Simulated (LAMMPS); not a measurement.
One heat-flux run with several potentials: bulk SiC (zinc blende), in a Müller-Plathe heat-flux run set to 300 K, 50 to 52 Å from hot to cold slab. Two of the runs drifted far above 300 K: the mean temperature was 305 K with SiC.edip, 298 K with SiC.gw, 398 K with SiCGe.tersoff-Si(D)-C, 649 K with SiC_1994.tersoff and 305 K with SiC_Erhart-Albe.tersoff.

Potentials compared:
- SiC.edip: classical MD, pair style edip/multi, file SiC.edip (LAMMPS)
- SiC.gw: classical MD, pair style gw, file SiC.gw (LAMMPS)
- SiCGe.tersoff-Si(D)-C: classical MD, pair style tersoff, file SiCGe.tersoff (SiCGe.tersoff-Si(D)-C) (LAMMPS); Tersoff, Phys Rev B, 39, 5566 (1989)
- SiC_1994.tersoff: classical MD, pair style tersoff, file SiC_1994.tersoff (LAMMPS); Tersoff, Phys Rev B, 49, 16349 (1994)
- SiC_Erhart-Albe.tersoff: classical MD, pair style tersoff, file SiC_Erhart-Albe.tersoff (LAMMPS); Erhart and Albe, Phys Rev B, 71, 035211 (2005)

```
potential                     conductivity
-----------------------  -----------------
SiC.edip                 9.9 ± 1.0 W/(m K)
SiC.gw                   4.2 ± 0.2 W/(m K)
SiCGe.tersoff-Si(D)-C    5.8 ± 0.4 W/(m K)
SiC_1994.tersoff         5.1 ± 0.4 W/(m K)
SiC_Erhart-Albe.tersoff  9.0 ± 0.3 W/(m K)
```

Caution: lattice part alone, at one short length. Phonon paths in SiC are far longer than the 50 Å between the slabs, so these values belong to this short cell and lie far below the conductivity of a large crystal. They don't show which potential would come closest to it.

Caution: nuclei are classical, which matters for such light atoms.

Uncertainties are statistical and leave out the potential's own error. The two runs that heated up don't give their potentials' conductivity at 300 K, so they can't be ranked strictly against the other three.
